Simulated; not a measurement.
The (115) surface of silicon, 2 pairs of surface atoms bonded, Cl on both atoms of one pair (paired Si at depth 0.0 Å), H elsewhere (bottom of the slab: built like the top, H on every dangling bond, free)

Computed with PBE (plane waves to 420 eV, PAW).

Slab: 60 atoms, 15.8 Å thick at the start with caps and adatoms; k 4x3x1, smearing 0.025 eV, dipole-corrected; 8 atoms held, the rest relaxed; no symmetry held; no spin, no spin-orbit, no U. In PBE it is, or lies within 0.01 eV a 1x1 cell of, the lowest of the 2 structures of its composition computed so far; subsurface sites and larger cells were not tried.

```yaml
gap_of_the_slab_on_its_k_mesh: 1.19 eV
highest_filled_level_below_the_top_vacuum_level: 5.59 eV
energy_released_by_relaxation: 1.93 eV
cost: roughly 30 core-minutes
```
